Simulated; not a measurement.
Functionals compared on OH on the 1x1 (0001) surface of hcp Co, ferromagnetic, one in a 2x2 cell, started at the site 'top Co', in the program (plane waves, PAW). The structure was relaxed with PBE; the other rows are single points on it, each with its references at the same level. Cutoff 420 eV.

Model: 18-atom slab, 6.0 Å thick at the start under the adsorbate (thin: gaps and levels are the slab's own), 7x7x1 mesh, Fermi-Dirac 0.1 eV, dipole correction, 8 atoms held, the rest relaxed; held to the start's symmetry, so lower structures may exist; spin-polarised, no spin-orbit, no U, no dispersion correction. At the end it is bonded to 3 Co. In PBE it is, or lies within 0.03 eV of, the lowest of the starts that converged. These notes are the PBE run's. Adsorption energies are against H2O(g) − ½ H2(g). A negative adsorption energy means that the adsorbate is more stable on the surface than in its reference.

```
functional  adsorption energy (eV)  work function of the top face (eV)  change of the work function (eV)  magnetic moment of the cell (μB)          rough cost of the single point
----------  ----------------------  ----------------------------------  --------------------------------  --------------------------------  --------------------------------------
PBE                          -0.22                                3.00                             -1.98                             27.07                                       –
RPBE                          0.04                                2.88                             -1.92                             27.25  about 10 core-minutes (a rough figure)
```

The program is a first-principles code.
